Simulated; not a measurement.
Starting geometry of a relaxation of a model of amorphous Ta16O42Zr, as a machine-learned potential (CHGNet) left it. It is a model cell: composition and starting density were chosen by hand, and all elements were melted together.

```xyz
59
Lattice="9.4043 0.0000 0.0000 0.0000 9.4043 0.0000 0.0000 0.0000 9.4043" Properties=species:S:1:pos:R:3 pbc="T T T"
Ta     6.4895     9.2410     8.7151
Ta     5.7052     2.2594     5.7756
Ta     2.8085     6.7697     3.9518
Ta     1.6362     2.2944     0.1263
Ta     9.3298     3.3341     4.6898
Ta     8.8050     7.0937     8.5496
Ta     3.6041     7.2558     7.4381
Ta     7.9185     0.0596     5.4760
Ta     9.2346     6.2726     5.6131
Ta     8.7783     4.4229     1.2028
Ta     3.4669     9.3511     2.3293
Ta     6.5944     0.6460     2.5942
Ta     5.3885     3.0431     0.9882
Ta     6.2898     5.2143     8.0366
Ta     6.1377     5.2623     3.6193
Ta     2.1291     1.0162     6.0042
O      2.8483     8.8884     6.8182
O      8.3906     8.9192     8.1054
O      1.3224     4.2989     0.4827
O      0.8418     7.0043     4.2170
O      0.7728     4.5481     5.8314
O      7.8835     5.0197     4.7947
O      2.8600     9.0957     4.0988
O      9.2406     2.4503     0.5558
O      0.7292     7.0632     7.1433
O      9.3853     3.7564     2.8656
O      7.7370     7.5928     5.6532
O      2.5353     5.1474     3.1195
O      4.7831     8.4674     8.4919
O      6.8995     2.5281     2.2037
O      6.1647     3.5632     7.0920
O      6.5718     0.6912     6.8990
O      2.9795     7.4368     2.0261
O      2.7662     6.4601     8.8609
O      4.9031     6.6070     4.0075
O      4.8119     4.7351     9.1799
O      2.1866     0.7032     1.0656
O      4.9572     4.6141     2.1906
O      7.9539     2.2397     5.3936
O      1.4535     2.2134     4.6045
O      6.8572     7.0506     8.9343
O      8.1841     0.0763     3.5693
O      9.3505     6.3107     0.7592
O      7.1506     4.0673     0.1904
O      5.7145     1.5955     9.1934
O      5.5971     3.6349     4.4944
O      5.2427     8.6678     2.1616
O      2.9648     6.4272     5.8069
O      3.3510     3.0992     0.7438
O      7.4819     5.4968     2.3077
O      8.2162     5.5167     7.4973
O      1.7008     1.9254     7.6677
O      5.2332     6.3005     6.9295
O      0.3500     0.2324     5.8611
O      4.6239     1.6079     2.3230
O      3.8850     1.9346     6.0063
O      6.0234     0.6919     4.5436
O      7.3911     9.3461     1.0039
Zr     3.1012     5.2624     1.0887
```

Computed with PBE, scalar-relativistic without spin-orbit coupling (plane waves to 420 eV, PAW). Sampling: the zone centre alone; Fermi-Dirac width 0.02 eV; no spin polarisation. The cell may change its volume, not its shape.

Bonds are counted up to Ta-Ta 3.12 Å, Ta-O 2.58 Å, Ta-Zr 3.27 Å, O-O 1.58 Å, O-Zr 2.65 Å, Zr-Zr 3.41 Å. Two cations that share two anions don't count as bonded, nor two that share one unless they lie closer than Ta-Ta 3.04 Å, Ta-Zr 3.18 Å, Zr-Zr 3.32 Å.

Question: What does the relaxation do?

Answer: The energy falls by 24 meV/atom in 25 steps, and the largest force component goes from 0.47 to 0.029 eV/Å. The run converged. The volume changes by +8.6 %, to 903.3 Å³ (the energy change holds a step of up to some meV/atom where a fresh plane-wave basis is taken at the new cell). Stress components of up to 2.0 GPa stay. Mean coordination at one set of cut-offs (metal atoms count anions alone where O, N, F or Cl are present): Ta 5.69 to 5.62, O 2.33 to 2.29, Zr 7.00 to 6.00.

Question: Which 6 atoms move most, and how (Å, apart from the cell's own change and a common shift)?

Answer: 
```json
[
 {"atom": "O23", "dx": "0.03", "dy": "0.86", "dz": "0.24"},
 {"atom": "O33", "dx": "-0.16", "dy": "0.43", "dz": "0.56"},
 {"atom": "O47", "dx": "-0.14", "dy": "0.14", "dz": "0.69"},
 {"atom": "O58", "dx": "-0.56", "dy": "-0.12", "dz": "0.02"},
 {"atom": "O40", "dx": "-0.02", "dy": "0.29", "dz": "0.44"},
 {"atom": "Ta11", "dx": "-0.02", "dy": "0.31", "dz": "0.34"}
]
```
